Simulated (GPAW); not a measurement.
Input and output of a self-consistent single point for KNbO3 (Pm-3m, 5 atoms in the cell) (GPAW)

Method of the run: PBE, GPAW PAW datasets PBE (gpaw-data 1.0.1) (plane waves; GPAW).

The input file:

```python
from ase import Atoms
from ase.units import GPa
from gpaw import GPAW, PW, FermiDirac

atoms = Atoms(['K', 'Nb', 'O', 'O', 'O'],
              cell=[[3.935703, 0.000000, 0.000000],
                    [0.000000, 3.935703, 0.000000],
                    [0.000000, 0.000000, 3.935703]],
              scaled_positions=[[0.000000, 0.000000, 0.000000],
                                [0.500000, 0.500000, 0.500000],
                                [0.000000, 0.500000, 0.500000],
                                [0.500000, 0.000000, 0.500000],
                                [0.500000, 0.500000, 0.000000]],
              pbc=True)

calc = GPAW(mode=PW(950),
            xc='PBE',
            kpts={'size': (4, 4, 4), 'gamma': True},
            occupations=FermiDirac(0.0),
            nbands=-6,
            convergence={'density': 1e-05, 'energy': 1e-05, 'bands': -4},
            symmetry={'symmorphic': False, 'tolerance': 0.0005},
            maxiter=120)

atoms.calc = calc

energy = atoms.get_potential_energy()
print('Energy (eV):', round(energy, 6))
forces = atoms.get_forces()
print('Forces (eV/Ang):')
print(forces.round(5))
stress = atoms.get_stress()
print('Stress (GPa, Voigt):', (stress / GPa).round(4))
```

Output (repeated stretches shortened):

```
Input parameters:
  convergence: {bands: -4,
                density: 1e-05,
                energy: 1e-05}
  kpts: {gamma: True,
         size: (4, 4, 4)}
  maxiter: 120
  mode: {ecut: 950.0,
         name: pw}
  nbands: -6
  occupations: {fixmagmom: False,
                name: fermi-dirac,
                width: 0.0}
  symmetry: {symmorphic: False,
             tolerance: 0.0005}
  xc: PBE

species:
  K:
    name: Potassium
    Z: 19.0
    valence: 9
    core: 10
    charge: 0.0
    file: K.PBE.gz

    # Using partial waves for K as LCAO basis

  Nb:
    name: Niobium
    Z: 41.0
    valence: 13
    core: 28
    charge: 0.0
    file: Nb.PBE.gz

    # Using partial waves for Nb as LCAO basis

  O:
    name: Oxygen
    Z: 8.0
    valence: 6
    core: 2
    charge: 0.0
    file: O.PBE.gz

    # Using partial waves for O as LCAO basis

Reference energy: -126410.957911  # eV

Spin-paired calculation

Convergence criteria:
 Maximum [total energy] change in last 3 cyles: 1e-05 eV / valence electron
 Maximum integral of absolute [dens]ity change: 1e-05 electrons / valence electron
 Maximum integral of absolute [eigenst]ate change: 4e-08 eV^2 / valence electron
 Maximum number of scf [iter]ations: 120

Symmetries present (total): 48
Symmetries with fractional translations: 0
64 k-points: 4 x 4 x 4 Monkhorst-Pack grid + [1/8,1/8,1/8]
10 k-points in the irreducible part of the Brillouin zone
       k-points in crystal coordinates                weights
   0:     0.00000000    0.00000000    0.00000000          1/64
   1:     0.25000000    0.00000000    0.00000000          6/64
   2:     0.25000000    0.25000000    0.00000000         12/64
   [... 7 lines left out ...]

Wave functions: Plane wave expansion
  Cutoff energy: 950.000 eV
  Number of coefficients (min, max): 3959, 4076
  Pulay-stress correction: 0.000000 eV/Ang^3 (de/decut=0.000000)

Occupation numbers: # Zero width

Eigensolver

Densities:
  Coarse grid: 28*28*28 grid
  Fine grid: 56*56*56 grid
  Total Charge: 0.000000

Density mixing:
  Method: separate
  Backend: pulay
  Linear mixing parameter: 0.05
  old densities: 5
  Damping of long wavelength oscillations: 50

Hamiltonian:
  XC and Coulomb potentials evaluated on a 56*56*56 grid
  External potential:
    NoExternalPotential

XC parameters: PBE with 2 nearest neighbor stencil

Number of atoms: 5
Number of atomic orbitals: 30
Number of bands in calculation: 26
Number of valence electrons: 40
Bands to converge: 22

Density initialized from atomic densities
  26 bands from LCAO basis set

Atomic positions and initial magnetic moments

Positions:
   0 K      0.000000    0.000000    0.000000    ( 0.0000,  0.0000,  0.0000)
   1 Nb     1.967852    1.967852    1.967852    ( 0.0000,  0.0000,  0.0000)
   2 O      0.000000    1.967852    1.967852    ( 0.0000,  0.0000,  0.0000)
   3 O      1.967852    0.000000    1.967852    ( 0.0000,  0.0000,  0.0000)
   4 O      1.967852    1.967852    0.000000    ( 0.0000,  0.0000,  0.0000)

Unit cell:
           periodic     x           y           z      points  spacing
  1. axis:    yes    3.935703    0.000000    0.000000    28     0.1406
  2. axis:    yes    0.000000    3.935703    0.000000    28     0.1406
  3. axis:    yes    0.000000    0.000000    3.935703    28     0.1406

  Lengths:   3.935703   3.935703   3.935703
  Angles:   90.000000  90.000000  90.000000

Effective grid spacing dv^(1/3) = 0.1406

     iter     time        total  log10-change:
                         energy   eigst   dens
iter:   1 --:--:--   -48.153737   +0.39
iter:   2 --:--:--   -45.762917   -0.82  -0.91
iter:   3 --:--:--   -39.725100   +0.06  -0.97
iter:   4 --:--:--   -40.089970   -1.52  -1.37
iter:   5 --:--:--   -39.781293   -1.26  -1.36
iter:   6 --:--:--   -39.760093   -1.30  -1.84
   [... 5 lines left out ...]
iter:  12 --:--:--   -39.720600   -3.59  -2.77
iter:  13 --:--:--   -39.725315   -3.11  -2.80
iter:  14 --:--:--   -39.734254   -3.01  -2.55
iter:  15 --:--:--   -39.720175   -2.60  -2.29
iter:  16 --:--:--   -39.720201   -3.97  -3.28
iter:  17 --:--:--   -39.720203c  -4.10  -3.30
iter:  18 --:--:--   -39.719944c  -4.63  -3.06
iter:  19 --:--:--   -39.719927c  -5.41  -3.36
iter:  20 --:--:--   -39.719937c  -6.17  -3.42
iter:  21 --:--:--   -39.719900c  -5.25  -3.45
iter:  22 --:--:--   -39.719894c  -5.84  -3.84
iter:  23 --:--:--   -39.719892c  -5.93  -4.15
iter:  24 --:--:--   -39.719890c  -6.40  -4.10
iter:  25 --:--:--   -39.719890c  -7.64c -4.52
iter:  26 --:--:--   -39.719890c  -7.28  -4.59
iter:  27 --:--:--   -39.719890c  -8.32c -4.69
iter:  28 --:--:--   -39.719890c  -7.47c -4.76
iter:  29 --:--:--   -39.719889c  -8.47c -4.76
iter:  30 --:--:--   -39.719889c  -8.27c -4.78
iter:  31 --:--:--   -39.719889c  -9.29c -4.97
iter:  32 --:--:--   -39.719889c  -8.41c -4.99
iter:  33 --:--:--   -39.719889c  -9.48c -5.42c

Converged after 33 iterations.

Dipole moment: (0.000000, 0.000000, -0.000000) |e|*Ang

Energy contributions relative to reference atoms: (reference = -126410.957911)

Kinetic:        +40.641478
Potential:      -46.354477
External:        +0.000000
XC:             -33.590910
Entropy (-ST):   +0.000000
Local:           -0.415979
SIC:             +0.000000
--------------------------
Free energy:    -39.719889
Extrapolated:   -39.719889

Showing only first 2 kpts
 Kpt  Band  Eigenvalues  Occupancy
  0    18      5.06619    2.00000
  0    19      5.06619    2.00000
  0    20      7.31770    0.00000
  0    21      7.31770    0.00000

  1    18      4.91544    2.00000
  1    19      4.91544    2.00000
  1    20      7.38213    0.00000
  1    21      8.84203    0.00000

Fermi level: 6.50784

Gap: 1.620 eV
Transition (v -> c):
  (s=0, k=9, n=19, [0.50, 0.50, 0.50]) -> (s=0, k=0, n=20, [0.00, 0.00, 0.00])
Direct/indirect transitions are different
Direct gap: 2.252 eV
Transition at: (s=0, k=0, n=19, [0.00, 0.00, 0.00])
Energy (eV): -39.719889

Forces in eV/Ang:
  0 K    -0.00000   -0.00000    0.00000
  1 Nb    0.00000    0.00000    0.00000
  2 O    -0.00000    0.00000    0.00000
  3 O     0.00000   -0.00000    0.00000
  4 O     0.00000    0.00000   -0.00000

Stress tensor:
    -0.079830    -0.000000     0.000000
    -0.000000    -0.079830     0.000000
     0.000000     0.000000    -0.079830
Stress (GPa, Voigt): [-12.7902 -12.7902 -12.7902   0.       0.      -0.    ]
```

The run converged in 33 iterations. GPAW prints stress with tension positive.

The cubic phase of KNbO3 is the high-temperature one, held here at its ideal positions: the forces vanish by symmetry, which doesn't show that the structure is stable. The negative stress means that the cell is compressed.

The starting cell comes from a database of computed structures (which also holds hypothetical and non-ambient phases and stackings), without a prior relaxation at this level. Its lattice was rescaled by a random factor within 2.5 % of one.

Cost on one core of a shared machine: roughly 50 s.
